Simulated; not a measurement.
Start of a relaxation of (MgSe)6/(LaN)6 rock salt (001) superlattice on LaN:

```xyz
24
Lattice="3.7549 0.0000 0.0000 0.0000 3.7549 0.0000 0.0000 0.0000 32.8223" Properties=species:S:1:pos:R:3 pbc="T T T"
Mg     0.0000     0.0000     0.0000
Se     1.8775     1.8775     0.0000
Mg     1.8775     1.8775     2.8158
Se     0.0000     0.0000     2.8158
Mg     0.0000     0.0000     5.6315
Se     1.8775     1.8775     5.6315
Mg     1.8775     1.8775     8.4473
Se     0.0000     0.0000     8.4473
Mg     0.0000     0.0000    11.2631
Se     1.8775     1.8775    11.2631
Mg     1.8775     1.8775    14.0789
Se     0.0000     0.0000    14.0789
La     0.0000     0.0000    16.8141
N      1.8775     1.8775    16.8141
La     1.8775     1.8775    19.4687
N      0.0000     0.0000    19.4687
La     0.0000     0.0000    22.1233
N      1.8775     1.8775    22.1233
La     1.8775     1.8775    24.7779
N      0.0000     0.0000    24.7779
La     0.0000     0.0000    27.4325
N      1.8775     1.8775    27.4325
La     1.8775     1.8775    30.0871
N      0.0000     0.0000    30.0871
```

These are PBE (plane waves to 420 eV, PAW) values and carry that method's errors. No spin–orbit coupling. Its k-point mesh 8×8×1, Fermi–Dirac width 0.01 eV.

Held fixed: cell quantities a, b, angles; free forces relaxed under 0.02 eV/Å.

Question: What does it relax into, and how much energy is released?

Answer: The energy falls by 0.748 eV, and the end has space group P4/nmm, which the start had and the run cannot lower.

```xyz
24
Lattice="3.7549 0.0000 0.0000 0.0000 3.7549 0.0000 0.0000 0.0000 33.0732" Properties=species:S:1:pos:R:3 pbc="T T T"
Mg     0.0000     0.0000    -0.4325
Se     1.8775     1.8775     0.1135
Mg     1.8775     1.8775     2.9671
Se     0.0000     0.0000     2.8151
Mg     0.0000     0.0000     5.6019
Se     1.8775     1.8775     5.7150
Mg     1.8775     1.8775     8.5847
Se     0.0000     0.0000     8.4715
Mg     0.0000     0.0000    11.2194
Se     1.8775     1.8775    11.3714
Mg     1.8775     1.8775    14.6190
Se     0.0000     0.0000    14.0730
La     0.0000     0.0000    17.0402
N      1.8775     1.8775    17.0593
La     1.8775     1.8775    19.6331
N      0.0000     0.0000    19.5951
La     0.0000     0.0000    22.3167
N      1.8775     1.8775    22.3458
La     1.8775     1.8775    24.9431
N      0.0000     0.0000    24.9139
La     0.0000     0.0000    27.6267
N      1.8775     1.8775    27.6647
La     1.8775     1.8775    30.2196
N      0.0000     0.0000    30.2004
```
